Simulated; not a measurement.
PbTe (Pnma, No. 62, 8 atoms in the cell; start mp-685022; high-pressure phase) was calculated with r²SCAN (plane waves, PAW).

Run with plane-wave cutoff 500 eV, 6×8×6 k mesh (along the axes of the cell as run), Fermi–Dirac smearing 0.05 eV, scalar-relativistic PAW data made under PBE.

Cell (relaxed at this level to zero pressure, not at the pressures where the phase forms):

```cif
data_Pb4Te4
_chemical_formula_sum 'Te4 Pb4'
_space_group_name_H-M_alt 'Pnma'
_space_group_IT_number 62
_space_group_name_Hall '-P 2ac 2n'
_cell_length_a 8.49433
_cell_length_b 4.65816
_cell_length_c 7.06905
_cell_angle_alpha 90.000
_cell_angle_beta 90.000
_cell_angle_gamma 90.000
loop_
_atom_site_label
_atom_site_type_symbol
_atom_site_symmetry_multiplicity
_atom_site_Wyckoff_symbol
_atom_site_fract_x
_atom_site_fract_y
_atom_site_fract_z
_atom_site_occupancy
Te1 Te 4 c 0.18965 0.75000 0.12100 1
Pb1 Pb 4 c 0.45879 0.25000 0.23016 1
```

Question: Estimate the band gap that the calculation returns.

Answer: 
- band gap = 1.11 eV (on the SCF k mesh)

Note: the relaxation could not lower the start's symmetry, so the cell can be a saddle point above a distorted one.

Spin–orbit coupling is not included; with these elements it can move the gap by several tenths of an eV or more.

It cost about 14 core-minutes (a rough figure) of CPU time.

A start named mp-… is a Materials Project structure, which need not be a measured phase.

The program is a first-principles code.
